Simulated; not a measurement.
Worked energetics: Si(100) with buckled dimers

Periodic model of Si(100) with buckled dimers, 5 layers (cell 7.7 x 15.3 Å; k mesh 2x1x1). Computed with PBE-D3(BJ) (plane waves to 420 eV, PAW). The slab states were run without spin polarisation. Saddle heights at 0 K without zero-point terms (NEB or saddle search) between ends relaxed from single starting guesses; cell and mesh not converged. The saddle order is not shown.

The reaction: CH3OH dissociates at its O-H bond, O on Si and H on Si (intradimer).

The adsorption energy of CH3OH at the start, against the free CH3OH and the surface before it arrives, is -1.03 eV.

Total energies of the cell in eV (only differences have meaning):

| state | energy (eV) |
|---|---|
| start | -26567.618 |
| top of the barrier | -26567.242 |
| end | -26569.023 |

**Question.** Work out the barrier, the reaction energy, the back barrier, whether reaction or desorption wins, the rate at 673 K and the temperature at which it reaches one per second, for an assumed prefactor of 1e13 per second.

**Answer.** Barrier = -26567.242 - (-26567.618) = 0.38 eV. Reaction energy = -26569.023 - (-26567.618) = -1.40 eV. Back barrier = -26567.242 - (-26569.023) = 1.78 eV.
Against the free CH3OH and the slab the top lies at adsorption energy + barrier = -1.03 + 0.38 = -0.65 eV, below the separated reactants, so on energy alone an adsorbed molecule reacts more readily than it leaves.
With equal prefactors, reaction over desorption at 673 K = exp((1.03 - 0.38) / 0.0580) = about 10^4.9; desorption usually has the larger prefactor, which lowers this ratio.
With an assumed prefactor of 1e13 per second, the rate at 673 K (kT = 0.0580 eV) is 1e13 x exp(-0.38 / 0.0580) = about 10^10.2 per second, and it reaches one per second at T = 0.38 / (8.617e-5 x ln 1e13) = about 150 K. A hydrogen atom moves in this step, so zero-point energy and tunnelling, left out here, usually make it faster, above all at low temperature.
